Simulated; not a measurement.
Consider YN in the rock salt structure (space group Fm-3m, No. 225; a = 4.856 Å).

Computed with PBEsol (PAW; 420 eV plane waves; no spin-orbit coupling).

Before the change:

```
Property                Value
-------------------  --------
Smallest direct gap   0.45 eV
Pressure             0.00 GPa
```

Now apply this change: every lattice vector is stretched by 2.00 %, atoms relaxed at fixed cell.

Task: Predict the new electron mass, smallest direct gap, pressure and mean gap deformation potential ΔEg/Δln V of the indirect gap (Γ to X).

Result: The electron mass amounts to 1.3 mₑ along k, 0.11 mₑ across (at X); the smallest direct gap goes up by 0.15 eV, from 0.45 eV to 0.60 eV; the pressure goes from zero to -8.98 GPa; the mean gap deformation potential ΔEg/Δln V of the indirect gap (Γ to X) comes out as +1.8 eV.

The cells carry an imposed strain or load. Masses are band curvatures over ±0.01 Å⁻¹ around the edge. Along k means along the line from Γ to the band edge. Stability against distortions was not tested. The zero or small gap of YN can change with the level of theory.
